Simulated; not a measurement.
A structure of ZrS2 on CaF2-ML (ZrS2 octahedral (1T); with F of the lower layer towards S of the upper; CaF2-ML a predicted or substrate-bound sheet, here free; layers strained to one cell) off equilibrium:

```xyz
6
Lattice="3.5918 0.0000 0.0000 -1.7959 3.1106 0.0000 0.0000 0.0000 25.9000" Properties=species:S:1:pos:R:3 pbc="T T T"
F      1.7959     1.0369     9.0000
Ca     0.0000     0.0000     9.9500
F      0.0000     2.0737    10.9000
S      0.0000     2.0737    14.0000
Zr     1.7959     1.0369    15.4500
S      0.0000     0.0000    16.9000
```

Method: PBE (plane waves to 420 eV, PAW). Scalar-relativistic, without spin–orbit coupling. Its k-point mesh 9×9×1, Fermi–Dirac width 0.01 eV. A dipole correction is on.

Question: What forces act on the atoms (eV/Å, in the order given)?

Answer: 
| atom | Fx | Fy | Fz |
|---|---|---|---|
| F1 | 0.000 | 0.000 | -0.088 |
| Ca2 | 0.000 | 0.000 | -0.012 |
| F3 | 0.000 | 0.000 | -0.052 |
| S4 | 0.000 | 0.000 | -0.365 |
| Zr5 | 0.000 | 0.000 | 0.013 |
| S6 | 0.000 | 0.000 | 0.505 |
